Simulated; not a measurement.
A relaxation of cell and atoms of Fe3Ge (Fm-3m, 4 atoms in the cell) with the program.

Level of theory: PBEsol, default PAW files made with PBE (plane waves).

The change in words: atoms on their sites; basis.ecutwfc: 420 eV → 295 eV; relax: default → cell and atoms. Reference geometry:
```
Fe3Ge
1.0
    0.00000     2.86696     2.86696
    2.86696     0.00000     2.86696
    2.86696     2.86696     0.00000
Fe Ge
3 1
Cartesian
  2.86696   2.86696   2.91696
  1.43348   1.43348   1.43348
  4.30044   4.30044   4.30044
  0.00000   0.00000   0.00000
```
Moments meant for the start (each program seeds them in its own way; μB, in the order of the atoms Fe Fe Fe Ge): 4.0 4.0 4.0 0.0.

Reference input (self-consistent single point, DFT, PBEsol, plane waves, default PAW files made with PBE): basis.ecutwfc = 420 eV; kpoints.mp_grid.grid = 5 5 5; hamiltonian.xc = pbesol; hamiltonian.pseudopotentials = {kind: paw} (the program's default PAW files); magnetization.spin_polarized = true; scf.occupations.method = gaussian; scf.occupations.width = 0.1 eV. This run's input differs from it in these lines:

Input:
```diff
@@ -6,3 +6,3 @@
   atoms:
-    - { symbol: Fe, position: [0.508720, 0.508720, 0.491280], spin: 4.0 }
+    - { symbol: Fe, position: [0.500000, 0.500000, 0.500000], spin: 4.0 }
     - { symbol: Fe, position: [0.250000, 0.250000, 0.250000], spin: 4.0 }
@@ -11,3 +11,3 @@
 basis:
-  ecutwfc: 420.0
+  ecutwfc: 295.0
 kpoints:
@@ -21,2 +21,4 @@
   occupations: { method: gaussian, width: 0.1 }
+relax:
+  cell: {}
 output:
```

Output, abridged:

```
   [... SCF lines of the steps left out ...]
relax step   1: F+E_penalty+E_count = -17598.90606037 eV  Δ(F+E_penalty+E_count) = +0.000e0 eV  max|allowed force component| = 9.252e-18 eV/Å  Δτ_max = 0.0000 Å  P = -4.443 GPa  Ω = 47.130 Å³  (15 SCF iters, dr2 threshold 1.00e-7 eV, accepted)
relax step   2: F+E_penalty+E_count = -17599.13688888 eV  Δ(F+E_penalty+E_count) = -2.308e-1 eV  max|allowed force component| = 8.442e-17 eV/Å  Δτ_max = 0.0000 Å  P = +1.570 GPa  Ω = 46.398 Å³  energy of the carried Pulay correction = +2.252e-1 eV  [...]
   [... lines left out ...]
relax step 120: F+E_penalty+E_count = -17598.92927898 eV  Δ(F+E_penalty+E_count) = -4.352e-3 eV  max|allowed force component| = 1.076e-16 eV/Å  Δτ_max = 0.0000 Å  P = +0.003 GPa  Ω = 45.399 Å³  energy of the carried Pulay correction = +4.346e-3 eV  [...]
relax step 121: F+E_penalty+E_count = -17598.92927898 eV  Δ(F+E_penalty+E_count) = -3.638e-12 eV  max|allowed force component| = 1.388e-16 eV/Å  Δτ_max = 0.0000 Å  P = -0.122 GPa  Ω = 45.399 Å³  stress off target by 1.22e-1 GPa  SCF on the basis [...]
basis re-selected at this cell: Δ(F+E_penalty+E_count) = -3.638e-12 eV, ΔP = -0.125 GPa vs the last step
   [... lines left out ...]
Absolute magnetization: 5.4870 μB (∫|ρ↑−ρ↓|, with the PAW one-centre terms)
Free energy (F): -17598.929279 eV
Fermi energy:    19.008790 eV
Error: variable-cell relaxation did not converge after 121 `relax_step` rows, as none of its last 51 fresh-basis SCF(s) at a relaxed cell met both thresholds with a finite energy. The last misses `relax.cell.stress_tol`: largest allowed force component 1.39e-16 eV/Å (`relax.f_tol` 1.00e-2 eV/Å), stress off the target on the free part of the cell 1.22e-1 GPa (`relax.cell.stress_tol` 5.00e-2 GPa), F+E_penalty+E_count -17598.92927898 eV. The closest is row 29, whose structure comes with this error. Larger ratio of force or stress to its threshold at each such SCF whose figures are numbers: 56.860, 50.752, 17.887, 5.124, 3.389, 2.224, 6.603, 2.750, 2.213, 1.774, 6.865, 2.600, 2.091, [...]
   [... lines left out ...]
to start a new deck from the relaxed geometry:
  cell:  # Å, volume = 45.3848 Å³
    - [1.1623831817940385e-34, 2.831132580871753, 2.831132580871753]
    - [2.831132580871753, 4.916236423074372e-34, 2.831132580871753]
    - [2.831132580871753, 2.831132580871753, 2.61535892625969e-34]
  atoms:
    - { symbol: Fe, position: [0.5, 0.5, 0.5] }
    - { symbol: Fe, position: [0.25, 0.25, 0.25] }
    - { symbol: Fe, position: [0.7499999999999999, 0.7499999999999999, 0.7499999999999999] }
    - { symbol: Ge, position: [1.294484112174332e-34, -1.7915856919452744e-34, -5.38390039918529e-35] }
```

The relaxation ended unconverged. 

The starting cell comes from a database of computed structures (which also holds hypothetical and non-ambient phases and stackings), without a prior relaxation at this level. Its lattice was rescaled by up to half a per cent. The cutoff lies below the one recommended for these files.

Cost on one core of a shared machine: roughly 4 min.
